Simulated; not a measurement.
Here is the system:

```
CELL_PARAMETERS angstrom
      0.01675     2.93928     2.93928
      2.93928     0.01675     2.93928
      2.95604     2.95604     0.00000
ATOMIC_POSITIONS crystal
  P  0.24900 0.24900 0.25100
  In 0.00100 0.00100 0.99900
```

No spin polarisation.

The values are results of DFT with PBEsol, PAW potentials and a 420 eV plane-wave cutoff, no spin-orbit coupling, not measurements. Γ-centred 10×10×10 mesh, Fermi–Dirac width 0.05 eV.

**Question.** What is the computed band gap?

**Answer.** 0.53 eV.

**Question.** What pressure (mean of the normal stresses, compression positive) does the calculation give?

**Answer.** -0.01 GPa.

**Question.** What is the computed gap character?

**Answer.** Direct at Γ.

The cells carry an imposed strain or load. Whether these cells are dynamically stable was not tested. The cell was made from InP in the zinc blende structure (space group F-43m, No. 216) by this change: tensor shear ε_xy = +0.57 %.
